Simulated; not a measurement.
## B₂O₃ (space group Cmc2_1, No. 36; a cell from a computed database, its experimental status unchecked)

```
CELL_PARAMETERS angstrom
      3.91303    -2.31213     0.00000
      3.91303     2.31213     0.00000
      0.00000     0.00000     4.13440
ATOMIC_POSITIONS crystal
  B  0.00633 0.32395 0.56769
  B  0.99367 0.67605 0.06769
  B  0.67605 0.99367 0.56769
  B  0.32395 0.00633 0.06769
  O  0.75518 0.24482 0.50001
  O  0.24482 0.75518 0.00001
  O  0.92089 0.66030 0.41860
  O  0.07911 0.33970 0.91860
  O  0.33970 0.07911 0.41860
  O  0.66030 0.92089 0.91860
```

All numbers come from Kohn–Sham DFT with the PBEsol functional, run with PAW and 420 eV plane waves, no spin-orbit coupling. Settings: 8×8×8 k-points, 0.05 eV Fermi–Dirac smearing.

| Property | Result |
|---|---|
| Volume per atom | 7.48 Å³ |
| Density | 3.09 g/cm³ |
| Band gap | 8.42 eV, indirect, k = (0.125, -0.125, 3/8) in the run's primitive reciprocal basis → Γ |
| Electron mass (principal values) | 0.48, 0.60, 0.94 mₑ |
| Total energy | -398.494 eV/atom (σ→0; compares only within this code and set-up) |

Masses are band curvatures over ±0.01 Å⁻¹ around the edge. No phonon test of stability was made.
